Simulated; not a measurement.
A user runs the unnamed code on Co (P6_3/mmc, 4 atoms in the cell) and asks whether the run is sound. The aim is a self-consistent single point with DFT, PBE, plane waves, default PAW files.

The input file:

Unnamed-code input:
```yaml
# Co
crystal:
  lattice:
    - [2.508854, 0.000000, 0.000000]
    - [-1.254427, 2.172731, 0.000000]
    - [0.000000, 0.000000, 8.213598]
  atoms:
    - { symbol: Co, position: [0.000000, 0.000000, 0.000000], spin: 3.0 }
    - { symbol: Co, position: [0.000000, 0.000000, 0.500000], spin: 3.0 }
    - { symbol: Co, position: [0.333333, 0.666667, 0.250000], spin: 3.0 }
    - { symbol: Co, position: [0.666667, 0.333333, 0.750000], spin: 3.0 }
basis:
  ecutwfc: 125.0 eV
kpoints:
  mp_grid: { grid: [10, 10, 3] }
hamiltonian:
  xc: pbe
  pseudopotentials: { kind: paw }
magnetization:
  spin_polarized: true
scf:
  occupations: { method: gaussian, width: 0.1 eV }
output:
  forces: true
  eigenvalues: true
  stress: true
```

The program printed (abridged):

```
   [... lines left out ...]
WARN basis.ecutwfc = 125 eV is below the records' recommended cutoff, and the density's cutoff is lower with it unless basis.ecutrho_ratio is high enough to …
Pseudopotentials: kind: paw
Pseudopotential: Co, paw, valence charge 17
Crystal: 4 atoms, lattice volume = 44.773 Å³
Basis set: ecut = 125 eV, 135 PW (Γ), exchange–correlation on 20×20×60 points (8 copies of the dense FFT grid, shifted against one another)
Bands: 48, of which v1, the nominal top of the filled ones, is band 34 counted from 1 (33 counted from 0)
Symmetry: 24 space group operations
Space group: P63/mmc (ITA 194), of the structure as read, at distance tolerance 3.6e-5 Å
Magnetic group: BNS 194.263 (UNI 1493), of the structure as read, at distance tolerance 3.6e-5 Å
k-points: 28 of 300
Initial density: superposition of atomic densities (chi_scale 0.1, normalization cell)
Starting moments: Σ|m| = 12 μB on 4 of 4 sites
Initial wavefunctions: pseudopotential atomic-orbital guess
Eigensolver: davidson
Functional: x = pbe(κ = 0.804, μ = 0.2195149727645171), c = pbe(β = 0.06672455060314922)
SCF iter   1: F=—  HF=-19970.964067 eV  |F-HF|=—  |Δ(HF+E_count)|=         —  Δρ=1.38e0 (↑1.38e0 ↓6.62e-1)  dr2=8.19e2  dr2_m=6.11e1  M=1.037 μB ∫|m|=1.099 μB  β_m=0.30  ethr=3.10e-3  ⟨swp⟩=1.0  Hψ=7958  notcnv=0
Mixer restart at iter 1: flushing history
all-band conjugate gradients solve this SCF's bands
preconditioner: auto → Kerker (q_TF=auto, 2.925 Å⁻¹)
   [... lines left out ...]
SCF iter  16: F=—  HF=-19533.885359 eV  |F-HF|=—  |Δ(HF+E_count)|=   1.66e-7  Δρ=2.66e-6 (↑2.66e-6 ↓2.00e-6)  dr2=4.31e-9  dr2_m=5.41e-10  M=0.000 μB ∫|m|=0.000 μB  β_m=1.00  ethr=2.33e-10  ⟨swp⟩=2.1  Hψ=3588  notcnv=0  defer=308
SCF iter  17: F=-19533.885359 eV  HF=-19533.885359 eV  |F-HF|=1.09e-11  |Δ(HF+E_count)|=   2.90e-9  Δρ=2.43e-7 (↑2.43e-7 ↓1.97e-7)  dr2=4.33e-11  dr2_m=6.83e-13  M=-0.000 μB ∫|m|=0.000 μB  ethr=6.34e-12  ⟨swp⟩=6.2  Hψ=9092  notcnv=0
SCF 1 converged in 17 iterations: F = -19533.885359 eV  dr2 = 4.33e-11
WARN: the starting moments were not kept: the SCF closed with an absolute magnetisation of 3.8e-6 μB, where they sum to 12 μB in size (4 sites) …
   [... lines left out ...]
Absolute magnetization: 0.0000 μB (∫|ρ↑−ρ↓|, with the PAW one-centre terms)
Free energy (F): -19533.885359 eV
Fermi energy:    18.625459 eV
   [... lines left out ...]
   [... zero for the other atoms too ...]
--- Stress (GPa, compression-positive) ---
     -218.063479      -0.000000       0.000000
       -0.000000    -218.063479      -0.000000
        0.000000      -0.000000      38.253209
  P = ⅓ Tr σ = -132.6246 GPa (-1326.246 kbar)
  The stress holds the Pulay correction. Without it, at fixed plane waves, as pw.x and ABINIT print it: P = -9282.5391 GPa
```

Q: Is anything amiss in this input, and did it matter?

A: The run is not sound. The fault is a basis or grid far too coarse for these potentials. Far below the cutoff that the potentials were made for, the basis cannot represent the orbitals near the nuclei, and energies, forces and above all the stress go wrong. To fix it, restore the cutoff that the potentials need and check convergence. The run converged in 17 iterations without an error; against the sound input the free energy goes up by 243 eV/atom, the pressure goes from -5.17 to -132.6 GPa and the size of the net moment goes from 1.68 to 0.00 μB/atom. At a fixed set of plane waves, without the program's Pulay estimate, the pressure is -9282.54 GPa against -5.35 GPa.

The sound input it was made from differs as follows (other fixes are possible):
```diff
-  ecutwfc: 125.0 eV
+  ecutwfc: 420.0 eV
```

With that input, the run converged in 14 iterations: free energy E − TS (on the zero of these files) -20504.5927 eV; Fermi level (on the code's own zero) 18.08 eV; pressure -5.17 GPa; size of the cell's spin moment 6.72 μB (DFT, PBE, plane waves, default PAW files).

On the sound input: the starting cell comes from a database of computed structures (which also holds hypothetical and non-ambient phases and stackings), without a prior relaxation at this level. Its lattice was rescaled by a random factor within 2.5 % of one. The magnetic order is the one reached from the typed start; others were not searched systematically. With a pressure of about -5 GPa the cell is away from its equilibrium volume at this level. The unnamed code's pressure includes its estimate of the finite-basis (Pulay) stress.
